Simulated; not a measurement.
# HfO2: uniaxial strain ε_zz = +1.00 %

Start from HfO2 in the fluorite structure (space group Fm-3m, No. 225; a = 5.0976 Å). Axes: x, y, z lie along the cube axes.

One thing is altered: the cell is stretched by 1.00 % along z with no lateral relaxation; the atoms relax in the strained cell.

Method: Kohn–Sham DFT with the PBE functional, run with PAW and 420 eV plane waves, no spin-orbit coupling. Settings: 11×11×11 k-points, 0.05 eV Fermi–Dirac smearing.

```csv
quantity,base,changed,shift
volume per atom,11.04 Å³,11.15 Å³,+0.11 Å³
shortest interatomic distance,2.207 Å,2.215 Å,+0.0074 Å
energy relative to the base (free energy F),0 meV/atom,+1.8 meV/atom,+1.8 meV/atom
"pressure (mean of the normal stresses, compression positive)",0.00 GPa,-2.39 GPa,-2.39 GPa
band gap,3.75 eV,3.68 eV,-0.064 eV
gap character,–,direct at X,–
electron mass,"1.2 mₑ along k, 0.74 mₑ across (at X)","1.2 mₑ along k, 0.75 mₑ across (at X)",–
"stress (xx, yy, zz, yz, xz, xy; compression positive)",–,"(-0.91, -0.91, -5.34, 0.00, 0.00, 0.00) GPa",–
```

Cost of the whole job for the changed cell (relaxation, final SCF and bands): very roughly 11 core-seconds.

Spin-orbit coupling, missing from the scalar runs, can matter with Hf. Masses are band curvatures over ±0.01 Å⁻¹ around the edge. Along k means along the line from Γ to the band edge. Stability against distortions was not tested. This is not the structure that HfO2 has at room temperature and ambient pressure. Labels are those of the standard path for the cell's own space group.
